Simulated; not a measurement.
Consider MgTe in the zinc blende structure (space group F-43m, No. 216).

```
MgTe
1.0
    0.00000     3.25469     3.25469
    3.25469     0.00000     3.25469
    3.25469     3.25469     0.00000
Mg Te
1 1
Direct
  0.00000   0.00000   0.00000
  0.25000   0.25000   0.25000
```

Cartesian axes are those of the cell as printed.

Calculations: PBE (PAW; 420 eV plane waves; no spin-orbit coupling).

Strains are applied to the cell and any free atomic positions relax.

One change was made to it. Results:

The electron mass stays 0.17 mₑ (at Γ); the pressure (mean of the normal stresses, compression positive) falls by 0.17 GPa (-0.01 GPa → -0.18 GPa); the valence-band top at Γ (three highest levels, from the VBM) becomes 0.00, 0.00, -0.01 eV (base: 0.00, 0.00, 0.00 eV); the band gap falls by 0.03 eV (2.33 eV → 2.30 eV).

Q: Which of these changes matches the shifts?
(A) uniaxial strain ε_zz = −3.00 %
(B) uniaxial strain ε_zz = +3.00 %
(C) uniaxial strain ε_zz = −1.00 %
(D) uniaxial strain ε_zz = +1.50 %
(E) uniaxial strain ε_zz = +0.50 %

A: E, uniaxial strain ε_zz = +0.50 %. For comparison, the band gap in the other runs: uniaxial strain ε_zz = −1.00 % gives 2.35 eV; uniaxial strain ε_zz = +3.00 % gives 2.17 eV; uniaxial strain ε_zz = −3.00 % gives 2.40 eV; uniaxial strain ε_zz = +1.50 % gives 2.25 eV.

Spin-orbit coupling, missing from the scalar runs, can matter with Te. Masses are band curvatures over ±0.01 Å⁻¹ around the edge. No phonon test of stability was made.
